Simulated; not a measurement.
Start from AlAs in the zinc blende structure (space group F-43m, No. 216; a = 5.674 Å). Axes: x, y, z lie along the cube axes.

Perturbation: the symmetric strain tensor [-0.0001 0.0126 -0.0129; 0.0126 0.0153 0.0009; -0.0129 0.0009 -0.0081]; the atoms relax in the strained cell.

Levels (PAW, earlier PAW set): PBEsol (420 eV, no spin-orbit coupling); r2SCAN (500 eV, no SOC); HSE06 (420 eV, no SOC); PBEsol+SOC (420 eV, spin-orbit coupling included); HSE06+SOC (420 eV, noncollinear with spin-orbit coupling).

One geometry, relaxed with PBEsol, under each level:

The valence-band top lists the three highest levels at Γ (Kramers pairs under SOC), from the VBM.

```tsv
level	band gap	lowest conduction level above the VBM at special points	valence-band top at Γ	pressure
PBEsol	1.10 eV	V 1.10 eV; U 1.17 eV; T 1.21 eV; R 1.63 eV	0.00, -0.18, -0.32 eV	-0.48 GPa
r2SCAN	1.55 eV	V 1.55 eV; U 1.63 eV; T 1.67 eV; R 2.18 eV	–	-0.42 GPa
HSE06	1.83 eV	V 1.83 eV; U 1.91 eV; T 1.95 eV; Γ 2.61 eV	–	–
PBEsol+SOC	1.05 eV	V 1.05 eV; U 1.12 eV; T 1.16 eV; R 1.58 eV	0.00, -0.19, -0.47 eV	-0.48 GPa
HSE06+SOC	1.78 eV	V 1.78 eV; U 1.85 eV; T 1.90 eV; Γ 2.55 eV	0.00, -0.20, -0.49 eV	–
```

Single points use the geometry relaxed with PBEsol. Their cutoffs differ, which shifts pressures a little. HSE06 gaps are upper bounds (no full band path). Differences between runs with and without spin-orbit coupling are approximate. Whether these cells are dynamically stable was not tested. Labels are those of the standard path for the cell's own space group.
